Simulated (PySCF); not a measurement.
PySCF 2.14.0, CAM-B3LYP/def2-svpd: Ga(OH)(SiH3)2 ([OH][Ga]([SiH3])[SiH3]), 11 atoms. The geometry is a generated start, not checked to be a minimum at this level.

- task = energy
- method = cam-b3lyp
- basis = def2-svpd
- mol.max_memory = 7000 MB
- mf.init_guess = minao (default)
- mf.DIIS = CDIIS (default)
- mf.diis_space = 8 (default)
- mf.conv_tol = 1e-09 (default)
- mf.grids.level = 3 (default)
- basis functions (reference run) = 165
- grid points (reference run) = 142008

```xyz
11

Ga    -0.1333    -0.1436    -0.0170
O     -1.4070    -1.3299     0.0338
H     -2.1554    -1.9125     0.0649
Si    -0.9470     1.7652    -1.3132
H     -0.0437     2.2046    -2.3969
H     -1.1788     2.9622    -0.4737
H     -2.2377     1.4485    -1.9521
Si     1.7115    -1.0762     1.2841
H      2.4567    -0.0795     2.0788
H      2.7220    -1.7601     0.4460
H      1.2128    -2.0786     2.2453
```

The reference run uses exact four-centre integrals. Each setting ran once; only counts and results are compared.

Settings tried, all else as in the reference:
- COSX exchange (sgx_fit, pjs) with fitted J, mf.with_df.grids_level_i = 1, mf.with_df.grids_level_f = 3
- density fitting, auxbasis = autoaux
- COSX exchange (sgx_fit, pjs) with fitted J, mf.with_df.grids_level_i = 1, mf.with_df.grids_level_f = 2 (default)
- density fitting
- COSX exchange (sgx_fit, pjs) with fitted J, mf.with_df.grids_level_i = 1, mf.with_df.grids_level_f = 1
- COSX exchange (sgx_fit, pjs) with fitted J, mf.with_df.grids_level_i = 1, mf.with_df.grids_level_f = 4
- density fitting of J alone, exact K
- density fitting, auxbasis = def2-universal-jfit

**Question.** Which settings reproduce the reference to 1.0 meV/atom in energy?

**Answer.** Within it: density fitting, auxbasis = autoaux; density fitting; COSX exchange (sgx_fit, pjs) with fitted J, mf.with_df.grids_level_i = 1, mf.with_df.grids_level_f = 2 (default); COSX exchange (sgx_fit, pjs) with fitted J, mf.with_df.grids_level_i = 1, mf.with_df.grids_level_f = 4; density fitting of J alone, exact K; COSX exchange (sgx_fit, pjs) with fitted J, mf.with_df.grids_level_i = 1, mf.with_df.grids_level_f = 3; COSX exchange (sgx_fit, pjs) with fitted J, mf.with_df.grids_level_i = 1, mf.with_df.grids_level_f = 1. Outside: density fitting, auxbasis = def2-universal-jfit.

```csv
setting,energy against the reference
"density fitting, auxbasis = autoaux",+0.0067 meV/atom
density fitting,−0.24 meV/atom
"COSX exchange (sgx_fit, pjs) with fitted J, mf.with_df.grids_level_i = 1, mf.with_df.grids_level_f = 2 (default)",−0.34 meV/atom
"COSX exchange (sgx_fit, pjs) with fitted J, mf.with_df.grids_level_i = 1, mf.with_df.grids_level_f = 4",−0.37 meV/atom
"density fitting of J alone, exact K",−0.37 meV/atom
"COSX exchange (sgx_fit, pjs) with fitted J, mf.with_df.grids_level_i = 1, mf.with_df.grids_level_f = 3",−0.38 meV/atom
"COSX exchange (sgx_fit, pjs) with fitted J, mf.with_df.grids_level_i = 1, mf.with_df.grids_level_f = 1",−0.46 meV/atom
"density fitting, auxbasis = def2-universal-jfit",+9900 meV/atom
```

Total energies are compared; such shifts often cancel in part in energy differences. sgx_fit (COSX, pjs=True) fits J as well, so its difference is the sum of the grid's shift in exchange and the fit's in Coulomb. def2-universal-jfit is made for Coulomb alone and misses functions that exchange needs. Also tried and not ranked: density fitting, auxbasis = def2-universal-jkfit (same energy as a listed run). The tolerance is a choice made for this comparison.
